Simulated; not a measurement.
# A computed series for cubic ferromagnetic anti-perovskite Mn3GeN: response to strain

The reference is Mn$_{3}$GeN in the anti-perovskite structure (space group Pm-3m, No. 221; a = 3.765 Å; ferromagnetic; an idealised cell: the real compound is antiferromagnetic and tetragonally distorted at room temperature). Axes: x, y, z lie along the cube axes.

Strains are applied to the cell and any free atomic positions relax; under biaxial strain the out-of-plane vector relaxes too; under stress the whole cell relaxes.

Method: PBE, PAW, 420 eV (no spin-orbit coupling).

Notes on the quantities. energy relative to the base: free energy F.

| change | energy relative to the base | volume per atom | largest site moment |
|---|---|---|---|
| base | 0 meV/atom | 10.67 Å³ | 0.75 μB |
| biaxial strain +2.31 %, plane normal [001], relaxed out of plane | +16 meV/atom | 11.04 Å³ | 0.99 μB |
| isotropic strain −0.81 % | +4.7 meV/atom | 10.41 Å³ | 0.70 μB |
| uniaxial strain ε_zz = −3.76 % | +24 meV/atom | 10.27 Å³ | 0.87 μB |
| uniaxial stress, 8 GPa compression along z | +4.9 meV/atom | 10.56 Å³ | 0.88 μB |

The magnetic state is the one reached from the starting moments; the real material's order can differ, and small cells can't hold many antiferromagnetic ones. Without a gap, meshes like the base's 12×12×12 leave anisotropic stresses uncertain by several tenths of a GPa, and small strain energies with them. Stability under load was not tested beyond the relaxation.
